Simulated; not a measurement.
## A self-consistent single point of SiNi₂ (Pnma, 12 atoms in the cell) with the unnamed code

Computed with PBE, PAW files (plane waves; the unnamed code).

This input was run:

Unnamed-code input:
```yaml
# SiNi2
crystal:
  lattice:
    - [4.856780, 0.000000, 0.000000]
    - [0.000000, 3.643349, 0.000000]
    - [0.000000, 0.000000, 6.899840]
  atoms:
    - { symbol: Si, position: [0.290800, 0.250000, 0.613340] }
    - { symbol: Si, position: [0.709200, 0.750000, 0.386660] }
    - { symbol: Si, position: [0.209200, 0.750000, 0.113340] }
    - { symbol: Si, position: [0.790800, 0.250000, 0.886660] }
    - { symbol: Ni, position: [0.457880, 0.250000, 0.292750] }
    - { symbol: Ni, position: [0.542120, 0.750000, 0.707250] }
    - { symbol: Ni, position: [0.042120, 0.750000, 0.792750] }
    - { symbol: Ni, position: [0.957880, 0.250000, 0.207250] }
    - { symbol: Ni, position: [0.328850, 0.250000, 0.939550] }
    - { symbol: Ni, position: [0.671150, 0.750000, 0.060450] }
    - { symbol: Ni, position: [0.171150, 0.750000, 0.439550] }
    - { symbol: Ni, position: [0.828850, 0.250000, 0.560450] }
kpoints:
  mp_grid:
    grid: [5, 6, 4]
hamiltonian:
  xc: pbe
  pseudopotentials:
    paw: { folder: ./paw }
    kind: paw
scf:
  occupations:
    method: methfessel_paxton
    width: 0.1 eV
output:
  forces: true
  eigenvalues: true
  stress: true
```

Output, abridged:

```
WARN basis.ecutwfc = 420 eV, the default
WARN dft: RAYON_NUM_THREADS=1 ignored (pool sized by the plan → 1); use --threads N
Pseudopotentials: kind: paw
Pseudopotential: Si, paw, valence charge 4
Pseudopotential: Ni, paw, valence charge 18
Crystal: 12 atoms, lattice volume = 122.092 Å³
Basis set: ecut = 420 eV, 2391 PW (Γ), exchange–correlation on 72×50×96 points (8 copies of the dense FFT grid, shifted against one another)
Bands: 96, of which v1, the nominal top of the filled ones, is band 80 counted from 1 (79 counted from 0)
Symmetry: 8 space group operations
Space group: Pnma (ITA 62), of the structure as read, at distance tolerance 5.0e-5 Å
k-points: 36 of 120
Initial density: superposition of atomic densities (chi_scale 0.1, normalization cell, long waves kept (reshape's long-wave potential 0.00 eV rms))
Initial wavefunctions: pseudopotential atomic-orbital guess
Eigensolver: davidson
Functional: x = pbe(κ = 0.804, μ = 0.2195149727645171), c = pbe(β = 0.06672455060314922)
SCF iter   1: F=—  HF=-49268.533693 eV  |F-HF|=—  |Δ(HF+E_count)|=         —  Δρ=6.83e-2  dr2=5.47e0  ethr=3.10e-3  ⟨swp⟩=5.4  Hψ=12248  notcnv=0  defer=49
all-band conjugate gradients solve this SCF's bands
preconditioner: auto → Kerker (q_TF=auto, 2.854 Å⁻¹)
SCF iter   2: F=—  HF=-49267.538338 eV  |F-HF|=—  |Δ(HF+E_count)|=   9.95e-1  S|Δr|=    0.00e0  Δρ=2.89e-2  dr2=1.42e0  ethr=3.10e-3  ⟨swp⟩=2.3  Hψ=4244  notcnv=0  defer=319
SCF iter   3: F=—  HF=-49267.107716 eV  |F-HF|=—  |Δ(HF+E_count)|=   4.31e-1  S|Δr|=    0.00e0  Δρ=1.67e-2  dr2=3.83e-1  ethr=8.85e-4  ⟨swp⟩=2.4  Hψ=5144  notcnv=0  defer=319
SCF iter   4: F=—  HF=-49267.014667 eV  |F-HF|=—  |Δ(HF+E_count)|=   9.30e-2  S|Δr|=    0.00e0  Δρ=3.01e-3  dr2=5.94e-3  ethr=2.39e-4  ⟨swp⟩=2.1  Hψ=5176  notcnv=0  defer=317
SCF iter   5: F=—  HF=-49267.015805 eV  |F-HF|=—  |Δ(HF+E_count)|=   1.14e-3  S|Δr|=    0.00e0  Δρ=1.09e-3  dr2=1.08e-3  ethr=3.71e-6  ⟨swp⟩=2.1  Hψ=6892  notcnv=0  defer=299
SCF iter   6: F=—  HF=-49267.015611 eV  |F-HF|=—  |Δ(HF+E_count)|=   1.94e-4  S|Δr|=    0.00e0  Δρ=4.15e-4  dr2=1.35e-4  ethr=6.72e-7  ⟨swp⟩=2.0  Hψ=4893  notcnv=0  defer=299
SCF iter   7: F=—  HF=-49267.015622 eV  |F-HF|=—  |Δ(HF+E_count)|=   1.08e-5  S|Δr|=    0.00e0  Δρ=1.36e-4  dr2=1.58e-5  ethr=8.46e-8  ⟨swp⟩=2.0  Hψ=4422  notcnv=0  defer=299
SCF iter   8: F=—  HF=-49267.015566 eV  |F-HF|=—  |Δ(HF+E_count)|=   5.56e-5  S|Δr|=    0.00e0  Δρ=1.97e-5  dr2=5.32e-7  ethr=9.85e-9  ⟨swp⟩=2.0  Hψ=5082  notcnv=0  defer=299
SCF iter   9: F=-49267.015566 eV  HF=-49267.015566 eV  |F-HF|=3.12e-8  |Δ(HF+E_count)|=   1.32e-7  S|Δr|=    0.00e0  Δρ=5.38e-6  dr2=4.40e-8  ethr=6.25e-11  ⟨swp⟩=11.1  Hψ=17300  notcnv=0
SCF 1 converged in 9 iterations: F = -49267.015566 eV  dr2 = 4.40e-8
SCF converged after 9 iterations
Stability not checked (fill_not_monotonic)
Free energy (F): -49267.015566 eV
Harris-Foulkes:  -49267.015566 eV  (|F-HF|=3.12e-8)
Internal energy: -49267.007392 eV  (E = F + TS)
E sigma→0 (E₀):  -49267.013523 eV
Entropy (-TS):   -0.008174 eV (-0.681 meV/atom)
Fermi energy:    18.635287 eV
--- Per-component energies (eV) ---
  E_band       = -2110.872517
  E_kinetic    = 2939.517597
  E_local      = -25274.719265  (includes V_loc(G=0)·N_el)
  E_nonlocal   = -859.520792
  E_hartree    = 13640.614210
  E_xc         = -1151.164281
  E_vxc        = -1386.526421  (∫ρ·V_xc dr)
  E_paw        = -15306.761418  (= ΣΔE_a)
  E_vpaw       = -4810.870246  (= ΣTr[D̂ρ^β])
  E_aug_tail   = 0.007164  (compensation charges beyond the density's cutoff)
  E_ewald      = -23254.980608
  E_smearing   = -0.008174  (= −TS)
  E_closure    = -0.000000  (closes the sum)
  Σ components = -49267.015566   (vs F -49267.015566, Δ=0.00e0)
--- Forces (eV/Å), atoms counted from 1 ---
  atom   1  Si     0.09520791     0.00000000     0.00243759
  atom   2  Si    -0.09520791     0.00000000    -0.00243759
  atom   3  Si    -0.09520791    -0.00000000     0.00243759
  atom   4  Si     0.09520791    -0.00000000    -0.00243759
  atom   5  Ni    -0.01743240    -0.00000000    -0.09856786
  atom   6  Ni     0.01743240     0.00000000     0.09856786
  atom   7  Ni     0.01743240     0.00000000    -0.09856786
  atom   8  Ni    -0.01743240     0.00000000     0.09856786
  atom   9  Ni    -0.01822902     0.00000000    -0.01464859
  atom  10  Ni     0.01822902     0.00000000     0.01464859
  atom  11  Ni     0.01822902     0.00000000    -0.01464859
  atom  12  Ni    -0.01822902    -0.00000000     0.01464859
  max |Σ_I F_I| component: 2.78e-17 eV/Å
--- Stress (GPa, compression-positive) ---
       18.213273       0.000000      -0.000000
        0.000000      20.959376       0.000000
       -0.000000       0.000000      19.814169
  P = ⅓ Tr σ = 19.6623 GPa (196.623 kbar)
  The stress holds the Pulay correction. Without it, at fixed plane waves, as pw.x and ABINIT print it: P = 19.5876 GPa
--- Band table (eV; the first three rows and the last of 36) ---
  k-point 0: bands = ["-85.1284", "-85.1273", "-85.1209", "-85.1209", "-84.9882", "-84.9873", "-84.9772", "-84.9771", "-45.6222", "-45.6179", "-45.6172", "-45.6092", "-45.5744", "-45.5544", "-45.5409", "-45.5233", "-45.5212", "-45.5177", "-45.4862", [...]
  k-point 1: bands = ["-85.1282", "-85.1274", "-85.1209", "-85.1209", "-84.9880", "-84.9874", "-84.9772", "-84.9771", "-45.6221", "-45.6200", "-45.6145", "-45.6098", "-45.5724", "-45.5595", "-45.5361", "-45.5248", "-45.5210", "-45.5184", "-45.4854", [...]
  k-point 2: bands = ["-85.1278", "-85.1278", "-85.1209", "-85.1209", "-84.9877", "-84.9877", "-84.9772", "-84.9772", "-45.6215", "-45.6215", "-45.6117", "-45.6117", "-45.5670", "-45.5670", "-45.5294", "-45.5294", "-45.5199", "-45.5199", "-45.4835", [...]
  k-point 35: bands = ["-85.1241", "-85.1241", "-85.1241", "-85.1241", "-84.9844", "-84.9844", "-84.9810", "-84.9810", "-45.6189", "-45.6189", "-45.6161", "-45.6161", "-45.5552", "-45.5552", "-45.5531", "-45.5531", "-45.5099", "-45.5099", [...]
```

The run converged in 9 iterations.

The starting cell comes from a database of computed structures (which also holds hypothetical and non-ambient phases and stackings), without a prior relaxation at this level. Its lattice was rescaled by a random factor within 2.5 % of one. Spin polarisation is off. With a pressure of about 20 GPa the cell is away from its equilibrium volume at this level. The unnamed code's pressure includes its estimate of the finite-basis (Pulay) stress.
